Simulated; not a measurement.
**A computed series for Ir: response to strain**

Take Ir in the fcc (Cu type) structure (space group Fm-3m, No. 225; relaxed with 0.1 eV smearing) as the base.

```yaml
crystal:
  lattice:
    - [0.00000, 1.91555, 1.91555]
    - [1.91555, 0.00000, 1.91555]
    - [1.91555, 1.91555, 0.00000]
  atoms:
    - { symbol: Ir, position: [0.00000, 0.00000, 0.00000] }
```

Cartesian axes are those of the cell as printed.

Strains are applied to the cell and any free atomic positions relax.

Calculations: PBEsol, PAW, 420 eV (without spin-orbit coupling).

Candidates:
(a) tensor shear ε_xy = +0.86 %
(b) tensor shear ε_xy = +1.14 %
(c) tensor shear ε_xy = +2.00 %
(d) tensor shear ε_xy = +1.71 %
(e) tensor shear ε_xy = +1.43 %

Notes on the quantities. energy relative to the base: free energy F.

### Question
Estimate the energy of each relative to the base, in meV/atom, and list them from lowest to highest.

### Answer
(a) tensor shear ε_xy = +0.86 % (+3.7 meV/atom), (b) tensor shear ε_xy = +1.14 % (+6.5 meV/atom), (e) tensor shear ε_xy = +1.43 % (+10 meV/atom), (d) tensor shear ε_xy = +1.71 % (+15 meV/atom), (c) tensor shear ε_xy = +2.00 % (+20 meV/atom)

Stability against distortions other than these shears was not tested. All final runs are without spin polarisation.
